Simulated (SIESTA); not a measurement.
SIESTA is run on CuSiO₃ (Pmma, 10 atoms in the cell), and the run fails. The aim is a self-consistent single point with DFT, GGA PBEsol, numerical atomic orbitals DZP, PseudoDojo PBEsol standard norm-conserving potentials (rewritten from UPF to PSML).

Cell that was meant: a = 8.9581 Å, b = 2.8603 Å, c = 4.9182 Å, α = 90.00°, β = 90.00°, γ = 90.00°.

Part of the input:

```
%endblock kgrid.MonkhorstPack
OccupationFunction           FD
ElectronicTemperature        0.1 eV
Spin                         spin-orbit
%block DM.InitSpin
  1 0.00 0.00 0.00
  2 0.00 0.00 0.00
  3 1.00 0.00 0.00
  4 1.00 0.00 0.00
  5 0.00 0.00 0.00
  6 0.00 0.00 0.00
  7 0.00 0.00 0.00
  8 0.00 0.00 0.00
  9 0.00 0.00 0.00
  10 0.00 0.00 0.00
%endblock DM.InitSpin

MaxSCFIterations             150
```

The program printed (abridged):

```
reinit: Reading from file input.fdf

reinit: System Name: CuSiO3
reinit: System Label: siesta

NOTE on units for spin output:
{S} is the spin magnetic moment, in units of the Bohr magneton,
assuming a g-factor for the electron spin of exactly 2.
The spin magnetic moment is then numerically equal to the charge inbalance,
in units of electrons, between the spin-up and -down channels.

Reading KB projs from Si psml data
The PSML file does not contain lj projs
The PSML file does not contain lj projs

Stopping Program from Node:    0
Stopping Program from Node:    0
```

Task: From the messages shown, name the fault and mend the input.

Result: The fault is spin-orbit coupling with scalar-relativistic potentials; here the program stops on it instead of giving results. To fix it, use fully relativistic potentials, or drop the coupling. The program stopped before any SCF iteration.

The sound input it was made from differs as follows (other fixes are possible):
```diff
-Spin                         spin-orbit
+Spin                         polarized
-  1 0.00 0.00 0.00
-  2 0.00 0.00 0.00
-  3 1.00 0.00 0.00
-  4 1.00 0.00 0.00
-  5 0.00 0.00 0.00
-  6 0.00 0.00 0.00
-  7 0.00 0.00 0.00
-  8 0.00 0.00 0.00
-  9 0.00 0.00 0.00
-  10 0.00 0.00 0.00
+  1 +0.00
+  2 +0.00
+  3 +1.00
+  4 +1.00
+  5 +0.00
+  6 +0.00
+  7 +0.00
+  8 +0.00
+  9 +0.00
+  10 +0.00
```

With that input, the run converged in 26 iterations: free energy E − TS -13231.3335 eV; top of the valence band (on the code's own zero) -4.80 eV; gap on the k-point mesh 0.17 eV; pressure -2.03 GPa; largest force (vector length) 0.658 eV/Å (DFT, GGA PBEsol, numerical atomic orbitals DZP, PseudoDojo PBEsol standard norm-conserving potentials (rewritten from UPF to PSML)).

On the sound input: the starting cell comes from a database of computed structures (which also holds hypothetical and non-ambient phases and stackings), without a prior relaxation at this level. The magnetic order is the ferromagnetic one reached from the typed start (total moment 1.79 μB per cell); others were not searched systematically. The 0.1 eV electronic temperature partly fills states across the small gap. Values carry the incompleteness of an atom-centred basis.
